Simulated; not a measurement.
Start from BaS in the rock salt structure (space group Fm-3m, No. 225; a = 6.3315 Å). Axes: x, y, z lie along the cube axes.

Level of theory: Kohn–Sham DFT with the PBEsol functional, run with PAW and 420 eV plane waves, no spin-orbit coupling.

Modification: tensor shear ε_xy = +1.14 % (engineering shear γ = 0.0228), atoms relaxed at fixed cell.

Predict the stress tensor and what it implies for the stiffness.

Stress of the strained cell less that of the base (GPa, compression positive):
```
   0.00   -0.42    0.00
  -0.42    0.00    0.00
   0.00    0.00   -0.01
```

Then −Δσ/γ with γ = 2ε = 0.0228 gives relaxed-ion elastic constants: C66 ≈ 18 GPa.

No phonon test of stability was made.
